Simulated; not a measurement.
Structures of equal composition on the (0001) surface of 4H silicon carbide (Si plane on top): (√3x√3)R30° Pb adatom at H3; (√3x√3)R30° Pb adatom at T4. The slabs share one bottom face, and each structure is named by its start. These are constructed structures in small cells; real faces may alloy, dewet or reconstruct in larger ones, and not all known structures of the face are among them. Slabs of about 10 Å, Fermi-Dirac smearing of 0.025 eV. Bottom of the slabs: H caps. Relaxed from the named starts with such symmetry as they have, on meshes of like density; energies extrapolated to zero smearing; spin only where a row says so; no spin-orbit coupling, no U. Brackets mark spin-polarised runs, whose order is one that fits the cell; their moments are per √3x√3 cell (one Pb adatom), not per 1x1 cell. Where a second, spin-polarised start was run, the lower counts.

Level of theory: PBE (plane waves to 420 eV, PAW).

Question: Put the candidates in order of energy per 1x1 cell, lowest first, for PBE.

Answer: (√3x√3)R30° Pb adatom at T4 (0.000 eV [spin, 1.0 μB a cell], a narrow gap of 0.08 eV by band count), (√3x√3)R30° Pb adatom at H3 (0.095 eV [spin, 1.0 μB a cell], a narrow gap of 0.08 eV by band count)
